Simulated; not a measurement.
Take PbS in the rock salt structure (space group Fm-3m, No. 225; a = 6.0090 Å) as the base.

The other end (x = 1) is PbTe in the rock salt structure (space group Fm-3m, No. 225): 35.44 Å³/atom, gap 0.83 eV.

Calculations: PBE (plane waves to 420 eV, PAW, scalar-relativistic without spin-orbit coupling), earlier PAW set.

Perturbation: Te replaces 25.0 % of the S, ordered in a cell of 8 atoms (symmetry Pm-3m). This symmetry fixes every atom's site, so only the cell edge relaxes, and S and Te can't take different distances to Pb.

Tabulated Pauling electronegativity and covalent radius: S 2.58, 1.05 Å; Te 2.10, 1.38 Å.

Starting cell:

```yaml
crystal:
  lattice:
    - [-6.15882, 0.00000, 0.00000]
    - [0.00000, -6.15882, 0.00000]
    - [0.00000, 0.00000, 6.15882]
  atoms:
    - { symbol: S, position: [0.00000, 0.00000, 0.00000] }
    - { symbol: S, position: [0.50000, 0.00000, 0.50000] }
    - { symbol: Te, position: [0.00000, 0.50000, 0.50000] }
    - { symbol: S, position: [0.50000, 0.50000, 0.00000] }
    - { symbol: Pb, position: [0.50000, 0.50000, 0.50000] }
    - { symbol: Pb, position: [0.00000, 0.50000, 0.00000] }
    - { symbol: Pb, position: [0.50000, 0.00000, 0.00000] }
    - { symbol: Pb, position: [0.00000, 0.00000, 0.50000] }
```

Question: What does the calculation give for the deviation of the volume from the linear after the change?

Answer: The deviation of the volume from the linear (Vegard-type) interpolation amounts to +0.9 %.

Question: Predict the new mean first-shell distances.

Answer: The mean first-shell distances is S–Pb 3.089 Å (end compound 3.005 Å), Te–Pb 3.089 Å (end compound 3.285 Å).

Question: What happens to the hole mass?

Answer: The hole mass (degenerate bands, along [100]) amounts to 0.058, 0.22, 0.22 mₑ (at R).

These are small ordered cells, not random alloys; other orderings at the same x differ. Spin-orbit coupling, missing from the scalar runs, can matter with Pb and Te. Masses are band curvatures over ±0.01 Å⁻¹ around the edge. Whether these cells are dynamically stable was not tested.

The program is an electronic-structure code.
